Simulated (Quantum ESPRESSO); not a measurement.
Quantum ESPRESSO is run on a (110) slab of CsCl (cut from a parent of space group no. 221; 6 atoms in the cell), and the run fails. The aim is a self-consistent single point with DFT, PBE, plane waves, GBRV 1.5 ultrasoft (PBE) pseudopotentials.

This input was run:

```fortran
&control
  calculation = 'scf'
  prefix = 'run'
  outdir = './out'
  pseudo_dir = './'
  verbosity = 'high'
  tprnfor = .true.
  tstress = .true.
/
&system
  ibrav = 0
  nat = 6
  ntyp = 2
  ecutwfc = 40
  ecutrho = 40
  occupations = 'smearing'
  smearing = 'methfessel-paxton'
  degauss = 0.0073499
/
&electrons
  conv_thr = 1.0d-8
  mixing_beta = 0.2
  mixing_mode = 'local-TF'
/
ATOMIC_SPECIES
Cs   132.9055  cs_pbe_v1.uspp.F.UPF
Cl    35.4500  cl_pbe_v1.4.uspp.F.UPF
CELL_PARAMETERS bohr
   7.72788003     0.00000000     0.00000000
   0.00000000    10.92887199     0.00000000
   0.00000000     0.00000000    33.75069756
ATOMIC_POSITIONS crystal
Cs    0.00000000    0.91666667    0.33594400
Cs    0.00000000    0.41666667    0.50000300
Cs    0.00000000    0.91666667    0.66405600
Cl    0.50000000    0.41666667    0.33594400
Cl    0.50000000    0.91666667    0.50000300
Cl    0.50000000    0.41666667    0.66405600
K_POINTS automatic
4 3 1  0 0 0
```

Output, abridged:

```
 %%%%%%%%%%%%%%%%%%%%%%%%%%%%%%%%%%%%%%%%%%%%%%%%%%%%%%%%%%%%%%%%%%%%%%%%%%%%%%
     Error in routine set_cutoff (1):
     ecutrho <= ecutwfc?!?
 %%%%%%%%%%%%%%%%%%%%%%%%%%%%%%%%%%%%%%%%%%%%%%%%%%%%%%%%%%%%%%%%%%%%%%%%%%%%%%

     stopping ...
```

**Question.** Read the log: what does the program object to, and what is the fix?

**Answer.** The fault is a density cutoff or grid that is too coarse; here the program stops on it instead of giving results. To fix it, restore the density cutoff. The program stopped before any SCF iteration.

The sound input it was made from differs as follows (other fixes are possible):
```diff
-  ecutrho = 40
+  ecutrho = 200
```

With that input, the run converged in 20 iterations: free energy E − TS -3944.1931 eV; top of the valence band (on the code's own zero) -1.01 eV; gap on the k-point mesh 4.27 eV; pressure averaged over the cell with its vacuum 0.16 GPa; largest force (vector length) 0.042 eV/Å (DFT, PBE, plane waves, GBRV 1.5 ultrasoft (PBE) pseudopotentials).

On the sound input: the starting cell comes from a database of computed structures (which also holds hypothetical and non-ambient phases and stackings), without a prior relaxation at this level. The slab is cut from that crystal, and its faces are unrelaxed. Its lattice was rescaled in the plane by a random factor within 2.5 % of one. Spin polarisation is off, though cut faces can carry moments; a gap of a slab can lie between surface states.
